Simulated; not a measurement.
# Pressure series in RuO2

Start from RuO₂ in the rutile structure (space group P4_2/mnm, No. 136; a = 4.525 Å, c = 3.120 Å).

Cell and atoms are relaxed at each pressure, and every structure keeps the tetragonal rutile symmetry. Real RuO₂ distorts to the orthorhombic CaCl₂ type under pressure, so the high-pressure rows describe a hypothetical rutile phase.

Levels (PAW, earlier PAW set): PBE (420 eV, no SOC); PBEsol (420 eV, scalar-relativistic without spin-orbit coupling).

The base cell above is that of PBE; each level relaxes its own structures.

```json
[
 {"case": "pressure −2 GPa", "lattice parameter a, PBE": "4.539 Å", "lattice parameter a, PBEsol": "(withheld)"},
 {"case": "pressure −1 GPa", "lattice parameter a, PBE": "4.532 Å", "lattice parameter a, PBEsol": "4.474 Å"},
 {"case": "pressure 3 GPa", "lattice parameter a, PBE": "4.503 Å", "lattice parameter a, PBEsol": "(withheld)"},
 {"case": "pressure 7 GPa", "lattice parameter a, PBE": "4.476 Å", "lattice parameter a, PBEsol": "4.423 Å"},
 {"case": "pressure 15 GPa", "lattice parameter a, PBE": "4.428 Å", "lattice parameter a, PBEsol": "4.378 Å"},
 {"case": "pressure 30 GPa", "lattice parameter a, PBE": "4.349 Å", "lattice parameter a, PBEsol": "(withheld)"},
 {"case": "pressure 50 GPa", "lattice parameter a, PBE": "4.262 Å", "lattice parameter a, PBEsol": "4.223 Å"},
 {"case": "pressure 75 GPa", "lattice parameter a, PBE": "4.172 Å", "lattice parameter a, PBEsol": "(withheld)"},
 {"case": "pressure 100 GPa", "lattice parameter a, PBE": "4.096 Å", "lattice parameter a, PBEsol": "4.064 Å"}
]
```

Q: Some entries are withheld; estimate them.

A: 
- pressure −2 GPa, lattice parameter a, PBEsol: 4.481 Å
- pressure 3 GPa, lattice parameter a, PBEsol: 4.448 Å
- pressure 30 GPa, lattice parameter a, PBEsol: 4.305 Å
- pressure 75 GPa, lattice parameter a, PBEsol: 4.137 Å

PBE lies above PBEsol in every row, by 0.032 Å to 0.059 Å. They put the cases in the same order.

Load acts through the strain it causes; cell and atoms are relaxed under it. No phonon test of stability was made. Competing high-pressure phases were not computed. No Hubbard U is applied, and correlation can decide whether such a compound is a metal. All final runs are without spin polarisation.
